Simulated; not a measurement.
The parent structure is CdGeAs$_{2}$ in the chalcopyrite structure (space group I-42d, No. 122; a = 6.048 Å, c = 11.488 Å). Axes: x, y, z lie along a, b, c of the conventional cell.

Method: PBE (plane waves to 420 eV, PAW, scalar-relativistic without spin-orbit coupling).

One thing is altered: uniaxial strain ε_xx = +0.75 %, all other strain components held at zero; the atoms relax in the strained cell.

Q: Estimate the effect on the energy relative to the base and stress.

A: The energy rises by 0.4 meV/atom; the stress (xx, yy, zz, yz, xz, xy; compression positive) amounts to (-0.60, -0.30, -0.30, 0.00, 0.00, 0.00) GPa.

Stability against distortions was not tested.

The program is a code for electronic structure.
